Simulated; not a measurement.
## How the lattice parameter a of zinc-blende MgSe (model structure) moves with the method

No measured value is used here.

| level (code) | value (Å) |
|---|---|
| LDA | 5.871 |
| PBE | 5.994 |
| PBEsol | … |
| PBE-D4 | 5.926 |
| rVV10 | 5.990 |
| r²SCAN | … |
| r²SCAN-D4 | 5.926 |
| r²SCAN+rVV10 | 5.926 |
| HSE06 | … |

Task: Complete the blanks.

Result: 
- PBEsol, value (Å): 5.937
- r²SCAN, value (Å): 5.947
- HSE06, value (Å): 5.953

K meshes differ between the levels. The program's density-functional and Hartree–Fock values are scalar-relativistic unless marked +SOC, with PAW data made under PBE.

A model structure was made by putting elements into a prototype or built by hand; it is no filed structure, need not be a known phase, and can be a saddle point held by its symmetry.
